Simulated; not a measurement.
Start from MgO in the rock salt structure (space group Fm-3m, No. 225).

```
CELL_PARAMETERS angstrom
      0.00000     2.10219     2.10219
      2.10219     0.00000     2.10219
      2.10219     2.10219     0.00000
ATOMIC_POSITIONS crystal
  O  0.00000 0.00000 0.00000
  Mg 0.50000 0.50000 0.50000
```

The other end (x = 1) is BaO in the rock salt structure (space group Fm-3m, No. 225): 21.30 Å³/atom, gap 2.38 eV.

All numbers come from r2SCAN (PAW; 500 eV plane waves; spin-orbit coupling left out).

Ba replaces a fraction x of Mg; each row is one arrangement (x, atoms in the cell, starting space group or random), fully relaxed.

One change was made to it. Results:

| quantity | base | after |
|---|---|---|
| volume per atom | 9.29 Å³ | 16.71 Å³ |
| gap character (in this cell's own zone, which can be folded) | direct at Γ | indirect, A → Γ |
| mixing energy | – | +0.680 eV/atom |
| band gap | 5.68 eV | 0.75 eV |

**Question.** Which change produced these results?
A. x(Ba) = 0.5, 8 atoms, C2/m
B. x(Ba) = 0.75, 8 atoms, P4/mmm
C. x(Ba) = 0.667, 6 atoms, I4/mmm
D. x(Ba) = 0.5, 4 atoms, P4/mmm
E. x(Ba) = 0.75, 8 atoms, I4/mmm

**Answer.** D, x(Ba) = 0.5, 4 atoms, P4/mmm. For comparison, the mixing energy in the other runs: x(Ba) = 0.75, 8 atoms, P4/mmm gives +0.261 eV/atom; x(Ba) = 0.75, 8 atoms, I4/mmm gives +0.248 eV/atom; x(Ba) = 0.5, 8 atoms, C2/m gives +0.364 eV/atom; x(Ba) = 0.667, 6 atoms, I4/mmm gives +0.285 eV/atom.

These are small ordered cells, not random alloys; other orderings at the same x differ. Stability against distortions was not tested. k-point labels follow each cell's own Brillouin zone.
